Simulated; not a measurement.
**Response to strain in Au**

Start from Au in the fcc (Cu type) structure (space group Fm-3m, No. 225; a = 4.1244 Å; relaxed with 0.1 eV smearing). Axes: x, y, z lie along the cube axes.

Strains are applied to the cell and any free atomic positions relax; under biaxial strain the out-of-plane vector relaxes too; under stress the whole cell relaxes.

The values are results of r2SCAN, without spin-orbit coupling, earlier PAW set, not measurements.

Notes on the quantities. pressure: mean of the normal stresses, compression positive; energy relative to the base: free energy F.

```tsv
variant	pressure	volume per atom	energy relative to the base	space group
base	0.0 GPa	17.54 Å³	0 meV/atom	Fm-3m (No. 225)
biaxial strain +2.67 %, plane normal [001], relaxed out of plane	-0.6 GPa	17.62 Å³	+2.8 meV/atom	I4/mmm (No. 139)
biaxial strain −0.76 %, plane normal [110], relaxed out of plane	0.4 GPa	17.50 Å³	+0.5 meV/atom	Immm (No. 71)
biaxial strain +2.61 %, plane normal [111], relaxed out of plane	-1.5 GPa	17.79 Å³	+6.5 meV/atom	R-3m (No. 166)
isotropic strain −1.51 %	8.0 GPa	16.76 Å³	+19 meV/atom	Fm-3m (No. 225)
isotropic strain +4.17 %	-13.0 GPa	19.83 Å³	+107 meV/atom	Fm-3m (No. 225)
uniaxial strain ε_xx = +1.12 %	___	17.74 Å³	___	I4/mmm (No. 139)
uniaxial strain ε_xx = +5.99 %	-7.4 GPa	18.59 Å³	+28 meV/atom	I4/mmm (No. 139)
uniaxial strain ε_zz = +0.20 %	-0.3 GPa	17.58 Å³	0.0 meV/atom	I4/mmm (No. 139)
uniaxial stress, 0.5 GPa compression along x	–	17.52 Å³	+0.7 meV/atom	I4/mmm (No. 139)
```

**Question.** Some entries are withheld; estimate them.

**Answer.** 
- uniaxial strain ε_xx = +1.12 %, pressure: -1.6 GPa
- uniaxial strain ε_xx = +1.12 %, energy relative to the base: +1.1 meV/atom

Beyond what the load breaks, stability against distortions was not tested.
